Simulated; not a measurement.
# Effect of Se on a Te site, symmetric start on Te

Consider a 12-atom supercell of Te (space group P3_121, No. 152; a = 4.5211 Å, c = 5.9549 Å; made of chains) at its relaxed geometry.

Now apply this change: one Te atom is replaced by Se, atoms relaxed at fixed cell.

Computed with PBE (plane waves to 420 eV, PAW, no spin-orbit coupling), earlier PAW set. Settings: 5×5×5 k-points, 0.01 eV Fermi–Dirac smearing.

```tsv
quantity	base	changed	shift
energy gained by relaxation	–	0.18 eV	–
largest displacement of a host atom from its site in the perfect cell	–	0.09 Å	–
shift of the substituted atom off its lattice site	–	0.20 Å	–
```

Cost of the whole job for the changed cell (relaxation, final SCF and bands): about 60 core-minutes (a rough figure).

The cell is small, so the values are those of an ordered compound at a high defect concentration; dilute-limit values will differ. The defect started on the symmetric site and kept its symmetry, so it may sit on a saddle. Seeded moments were not kept for Se on a Te site. No dispersion term is included, though the crystal is made of layers, chains or molecules, so its spacings can come out too wide. The defect cell is spin-polarised and ends with 0.0 μB.

The program is an electronic-structure code.
